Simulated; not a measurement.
Input and output of a self-consistent single point for FeNi3 (Pm-3m, 4 atoms in the cell) (unnamed code).

Method: PBE, PAW files (plane waves; the unnamed code).

The change in words: lattice scaled by 0.98. Reference geometry:
```
FeNi3
1.0
    3.55992     0.00000     0.00000
    0.00000     3.55992     0.00000
    0.00000     0.00000     3.55992
Fe Ni
1 3
Direct
  0.00000   0.00000   0.00000
  0.00000   0.50000   0.50000
  0.50000   0.00000   0.50000
  0.50000   0.50000   0.00000
```
Moments meant for the start (each program seeds them in its own way; μB, in the order of the atoms Fe Ni Ni Ni): 4.0 2.0 2.0 2.0.

Reference input (self-consistent single point, DFT, PBE, plane waves, PAW files): basis.ecutwfc = 420 eV; kpoints.mp_grid.grid = 8 8 8; hamiltonian.xc = pbe; hamiltonian.pseudopotentials = {kind: paw} (the program's default PAW files); magnetization.spin_polarized = true; scf.occupations.method = fermi_dirac; scf.occupations.width = 0.05 eV. This run's input differs from it in these lines:

Unnamed-code input:
```diff
@@ -2,10 +2,10 @@
   lattice:
-    - [3.559917, 0.000000, 0.000000]
-    - [0.000000, 3.559917, 0.000000]
-    - [0.000000, 0.000000, 3.559917]
+    - [3.488719, 0.000000, 0.000000]
+    - [0.000000, 3.488719, 0.000000]
+    - [0.000000, 0.000000, 3.488719]
   atoms:
     - { symbol: Fe, position_ang: [0.000000, 0.000000, 0.000000], spin: 4.0 }
-    - { symbol: Ni, position_ang: [0.000000, 1.779958, 1.779958], spin: 2.0 }
-    - { symbol: Ni, position_ang: [1.779958, 0.000000, 1.779958], spin: 2.0 }
-    - { symbol: Ni, position_ang: [1.779958, 1.779958, 0.000000], spin: 2.0 }
+    - { symbol: Ni, position_ang: [0.000000, 1.744360, 1.744360], spin: 2.0 }
+    - { symbol: Ni, position_ang: [1.744360, 0.000000, 1.744360], spin: 2.0 }
+    - { symbol: Ni, position_ang: [1.744360, 1.744360, 0.000000], spin: 2.0 }
 basis:
```

The program printed (abridged):

```
SCF iter   1: F=—  HF=-21998.559191 eV  |F-HF|=—  |Δ(HF+E_count)|=         —  Δρ=1.79e-1 (↑1.79e-1 ↓8.38e-2)  dr2=3.52e0  dr2_m=6.29e0  M=5.494 μB ∫|m|=5.788 μB  β_m=0.30  ethr=3.10e-3  ⟨swp⟩=6.2  Hψ=11331  notcnv=0  defer=5
Mixer restart at iter 1: flushing history
all-band conjugate gradients solve this SCF's bands
preconditioner: auto → Kerker (q_TF=auto, 2.965 Å⁻¹)
   [... lines left out ...]
SCF iter  12: F=—  HF=-21999.964659 eV  |F-HF|=—  |Δ(HF+E_count)|=   1.10e-7  Δρ=1.28e-5 (↑6.58e-6 ↓1.28e-5)  dr2=8.87e-8  dr2_m=4.45e-9  M=4.753 μB ∫|m|=5.217 μB  β_m=0.86  ethr=7.32e-11  ⟨swp⟩=2.2  Hψ=5404  notcnv=0  defer=302
SCF iter  13: F=-21999.964659 eV  HF=-21999.964659 eV  |F-HF|=1.46e-9  |Δ(HF+E_count)|=   1.51e-8  Δρ=2.04e-6 (↑1.58e-6 ↓2.04e-6)  dr2=3.28e-9  dr2_m=5.04e-10  M=4.753 μB ∫|m|=5.217 μB  ethr=7.32e-11  ⟨swp⟩=6.9  Hψ=14611  notcnv=0
SCF 1 converged in 13 iterations: F = -21999.964659 eV  dr2 = 3.28e-9
Magnetization: 4.7530 μB (37.3765 up, 32.6235 down)
Absolute magnetization: 5.2231 μB (∫|ρ↑−ρ↓|, with the PAW one-centre terms)
Spin contamination: 0.0974 ħ² per cell (⟨S²⟩ above its minimum at these occupations)
Per-site moments (μB) at R_I (Å): [(2.852620815316458, 1.0175949558036699), (0.6802708712581168, 1.0175949558036699), (0.6802708712581162, 1.0175949558036699), (0.6802708712581176, 1.0175949558036699)]
Free energy (F): -21999.964659 eV
Internal energy: -21999.937481 eV  (E = F + TS)
E sigma→0 (E₀):  -21999.951070 eV
Entropy (-TS):   -0.027178 eV (-6.794 meV/atom)
Fermi energy:    19.170104 eV
--- Forces (eV/Å), atoms counted from 1 ---
  atom   1  Fe    -0.00000000     0.00000000     0.00000000
   [... zero for the other atoms too ...]
--- Stress (GPa, compression-positive) ---
       10.450280       0.000000       0.000000
        0.000000      10.450280       0.000000
        0.000000       0.000000      10.450280
  P = ⅓ Tr σ = 10.4503 GPa (104.503 kbar)
  The stress holds the Pulay correction. Without it, at fixed plane waves, as pw.x and ABINIT print it: P = 10.2883 GPa
```

The run converged in 13 iterations. Against the reference run the free energy rises by 15.5 meV/atom, the pressure goes from -2.23 to 10.45 GPa and the size of the net moment goes from 1.23 to 1.19 μB/atom.

The starting cell comes from a database of computed structures (which also holds hypothetical and non-ambient phases and stackings), without a prior relaxation at this level. Its lattice was rescaled by a random factor within 2.5 % of one. For this run, on top of that: lattice scaled by 0.98. The magnetic order is the one reached from the typed start; others were not searched systematically. With a pressure of about 10 GPa the cell is away from its equilibrium volume at this level. The unnamed code's pressure includes its estimate of the finite-basis (Pulay) stress.
